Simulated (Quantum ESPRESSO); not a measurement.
**How far to go with the k-point mesh at a smearing width of 0.02 eV: Ge (R-3m, 2 atoms in the cell)**

```
CELL_PARAMETERS angstrom
      0.00000     2.84314     2.84314
      2.84314     0.00000     2.84314
      2.84314     2.84314     0.00000
ATOMIC_POSITIONS crystal
  Ge 0.00508 0.00508 0.00508
  Ge 0.25000 0.25000 0.25000
```

Method of the run: PBE, PSlibrary ultrasoft (PBE) pseudopotentials (plane waves; Quantum ESPRESSO).

Base settings: ecutwfc = 30 Ry; ecutrho = 180 Ry; occupations = smearing; smearing = fd; degauss = 0.000734986 Ry; potentials = {Ge: Ge.pbe-n-rrkjus_psl.1.0.0.UPF}; K_POINTS = automatic 8 8 8 0 0 0; conv_thr = 1e-10 Ry; mixing_beta = 0.5.

In this ladder: degauss = 0.00147 Ry.

Only quantities that move along the ladder and can be compared are tabulated.

The count of work is k-points × plane waves × bands × iterations; it is no time. Core times come from one kind of shared machine, to one figure; runs under 30 s give none.

The starting cell has typed, rounded lattice constants, without a prior relaxation at this level. Its lattice was rescaled by up to half a per cent. One atom was moved a little off its site on purpose.

| K_POINTS | free energy less the last step's (meV/atom) | pressure (GPa) | largest difference of a force vector from the last step's (eV/Å) | count of work / last | core time / last (rough) |
|---|---|---|---|---|---|
| automatic 4 4 4 0 0 0 | 129.87 | 4.16 | 0.133 | 0.0098 | – |
| automatic 5 5 5 0 0 0 | 51.33 | 3.29 | 0.031 | 0.014 | – |
| automatic 6 6 6 0 0 0 | 22.46 | 3.12 | 0.037 | 0.024 | – |
| automatic 8 8 8 0 0 0 | 5.55 | 2.97 | 0.013 | 0.049 | – |
| automatic 9 9 9 0 0 0 | 3.02 | 2.95 | 0.008 | 0.065 | – |
| automatic 11 11 11 0 0 0 | 1.01 | 2.93 | 0.003 | 0.11 | – |
| automatic 13 13 13 0 0 0 | 0.38 | 2.93 | 0.001 | 0.18 | – |
| automatic 16 16 16 0 0 0 | 0.10 | 2.93 | 0.001 | 0.32 | 0.3 |
| automatic 20 20 20 0 0 0 | 0.02 | 2.93 | 0.000 | 0.60 | 0.8 |
| automatic 24 24 24 0 0 0 | 0.00 | 2.92 | 0.000 | 1.0 | 1 |

Coarsest K_POINTS that holds the pressure within 0.1 GPa of the last step, with all finer ones: automatic 8 8 8 0 0 0, at 0.049 of the last step's count of work; the step before is off by 0.19 GPa.

Coarsest K_POINTS that holds the free energy within 5 meV/atom of the last step, with all finer ones: automatic 9 9 9 0 0 0, at 0.065 of the last step's count of work; the step before is off by 5.6 meV/atom.

Coarsest K_POINTS that holds the forces within 0.01 eV/Å of the last step, with all finer ones: automatic 9 9 9 0 0 0, at 0.065 of the last step's count of work; the step before is off by 0.013 eV/Å.
